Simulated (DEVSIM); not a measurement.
Structure: TaN/ZrO2/p-In0.53Ga0.47As capacitor, at 300 K.

```
layer (left to right)        material  thickness (nm)  Na (cm⁻³)
---------------------  --------------  --------------  ---------
1                                ZrO2            18.0          -
2                      In0.53Ga0.47As            3200     3.1e16
```

Metal gate on the left, work function 4.4 eV. Fixed charge at the semiconductor interface -6.1e10 cm⁻² (in units of +e); no interface traps.

This is a model device: material constants are rounded textbook-type values typed into the input, and sizes, dopings and lifetimes were drawn at random. Values at 300 K; Nc and Nv go as T^1.5, mobilities as T to minus their exponent, the gap by Varshni's rule with the affinity fixed.

| parameter | ZrO2 | In0.53Ga0.47As |
|---|---|---|
| gap (eV) | 5.7 | 0.74 |
| affinity (eV) | 2.6 | 4.51 |
| permittivity | 25 | 13.9 |
| Nc (cm⁻³) | - | 2.1e17 |
| Nv (cm⁻³) | - | 7.7e18 |
| Varshni α (eV/K) | - | 0.00035 |
| Varshni β (K) | - | 190 |

Model (solved in DEVSIM): 1D Poisson equation in equilibrium, Boltzmann statistics, complete ionisation; no quantum confinement or tunnelling. Metal contacts follow the ideal Schottky-Mott rule: no Fermi-level pinning, no interface dipoles.

The temperature was swept, all else fixed.

```
temperature (K)  flat-band voltage (V)  threshold voltage (band bending 2φF) (V)  minimum of the low-frequency capacitance (μF/cm²)
---------------  ---------------------  ----------------------------------------  -------------------------------------------------
250                              -0.74                                     -0.07                                             0.0749
300                              -0.70                                     -0.08                                             0.0813
350                              -0.65                                     -0.10                                             0.0889
400                              -0.61                                     -0.12                                              0.100
450                              -0.56                                     -0.15                                              0.114
500                              -0.51                                     -0.17                                              0.135
```

From the first row to the last the flat-band voltage goes from -0.74 to -0.51. From the first row to the last the threshold voltage (band bending 2φF) goes from -0.07 to -0.17.
